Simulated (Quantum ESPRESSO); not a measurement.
Troubleshooting Quantum ESPRESSO: a failed run on TiO₂ (P2_1/c, 12 atoms in the cell). The aim is a self-consistent single point with DFT, PBEsol, plane waves, GBRV 1.5 ultrasoft (PBESOL) pseudopotentials.

Cell that was meant: a = 4.8127 Å, b = 4.8719 Å, c = 5.0410 Å, α = 90.00°, β = 99.86°, γ = 90.00°.

Part of the input:

```fortran
/
&SYSTEM
   ibrav = 0,
   nat = 13,
   ntyp = 2,
   ecutwfc = 50,
   ecutrho = 400,
   occupations = 'fixed',
   nbnd = 53,
/
&ELECTRONS
   conv_thr = 1.0d-9,
[...]
O     3.94592614    3.29811660    3.22053497
O     4.37737014    4.00970340    0.73724047
O    -0.42755814    0.86217660    4.22934853
O     4.37737014    4.00970340    0.73724047
K_POINTS {automatic}
3 3 3  0 0 0
CELL_PARAMETERS {angstrom}
```

Output (repeated stretches shortened):

```
 %%%%%%%%%%%%%%%%%%%%%%%%%%%%%%%%%%%%%%%%%%%%%%%%%%%%%%%%%%%%%%%%%%%%%%%%%%%%%%
     Error in routine check_atoms (1):
     atoms #  11 and #  13 overlap!
 %%%%%%%%%%%%%%%%%%%%%%%%%%%%%%%%%%%%%%%%%%%%%%%%%%%%%%%%%%%%%%%%%%%%%%%%%%%%%%

     stopping ...
```

**Question.** From the messages shown, name the fault and mend the input.

**Answer.** The fault is one atom entered twice; here the program stops on it instead of giving results. To fix it, remove the duplicate atom. The program stopped before any SCF iteration.

The sound input it was made from differs as follows (other fixes are possible):
```diff
-   nat = 13,
+   nat = 12,
-   nbnd = 53,
+   nbnd = 50,
-O     4.37737014    4.00970340    0.73724047
```

With that input, the run converged in 17 iterations: free energy E − TS -10013.3915 eV; top of the valence band (on the code's own zero) 10.14 eV; gap on the k-point mesh 2.37 eV; pressure -3.62 GPa; largest force (vector length) 0.139 eV/Å (DFT, PBEsol, plane waves, GBRV 1.5 ultrasoft (PBESOL) pseudopotentials).

On the sound input: the starting cell comes from a database of computed structures (which also holds hypothetical and non-ambient phases and stackings), without a prior relaxation at this level. With a pressure of about -4 GPa the cell is away from its equilibrium volume at this level.
